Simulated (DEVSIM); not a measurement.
Device: Pd/Ta2O5/SiO2/p-Si capacitor, at 300 K.

```
layer (left to right)  material  thickness (nm)  Na (cm⁻³)
---------------------  --------  --------------  ---------
1                         Ta2O5            20.0          -
2                          SiO2            1.20          -
3                            Si            1700     1.2e17
```

Metal gate on the left, work function 5.2 eV. Fixed charge at the semiconductor interface -9e11 cm⁻² (in units of +e); no interface traps.

The device is made up for the run: typed textbook-type constants, with dimensions and the other settings drawn at random. Values at 300 K.

| parameter | Ta2O5 | SiO2 | Si |
|---|---|---|---|
| gap (eV) | 4.4 | 9 | 1.124 |
| affinity (eV) | 3.3 | 0.9 | 4.05 |
| permittivity | 24 | 3.9 | 11.7 |
| Nc (cm⁻³) | - | - | 2.86e19 |
| Nv (cm⁻³) | - | - | 3.1e19 |

Simulated with DEVSIM: 1D Poisson equation in equilibrium, Boltzmann statistics, complete ionisation; no quantum confinement or tunnelling. Metal contacts follow the ideal Schottky-Mott rule: no Fermi-level pinning, no interface dipoles.

The Ta2O5 thickness was swept, all else fixed.

```json
[
 {"Ta2O5 thickness (μm)": "0.008", "flat-band voltage (V)": "0.27", "threshold voltage (band bending 2φF) (V)": "1.24", "capacitance of the dielectric stack (μF/cm²)": "1.38", "minimum of the low-frequency capacitance (μF/cm²)": "0.112"},
 {"Ta2O5 thickness (μm)": "0.011", "flat-band voltage (V)": "0.29", "threshold voltage (band bending 2φF) (V)": "1.29", "capacitance of the dielectric stack (μF/cm²)": "1.16", "minimum of the low-frequency capacitance (μF/cm²)": "0.110"},
 {"Ta2O5 thickness (μm)": "0.014", "flat-band voltage (V)": "0.31", "threshold voltage (band bending 2φF) (V)": "…", "capacitance of the dielectric stack (μF/cm²)": "0.994", "minimum of the low-frequency capacitance (μF/cm²)": "0.108"},
 {"Ta2O5 thickness (μm)": "0.017", "flat-band voltage (V)": "0.33", "threshold voltage (band bending 2φF) (V)": "1.38", "capacitance of the dielectric stack (μF/cm²)": "0.871", "minimum of the low-frequency capacitance (μF/cm²)": "0.108"},
 {"Ta2O5 thickness (μm)": "0.02", "flat-band voltage (V)": "0.36", "threshold voltage (band bending 2φF) (V)": "1.43", "capacitance of the dielectric stack (μF/cm²)": "0.776", "minimum of the low-frequency capacitance (μF/cm²)": "0.104"},
 {"Ta2O5 thickness (μm)": "0.024", "flat-band voltage (V)": "0.38", "threshold voltage (band bending 2φF) (V)": "1.49", "capacitance of the dielectric stack (μF/cm²)": "0.677", "minimum of the low-frequency capacitance (μF/cm²)": "0.104"}
]
```

Some entries are withheld; supply them.


- 0.014, threshold voltage (band bending 2φF) (V): 1.34
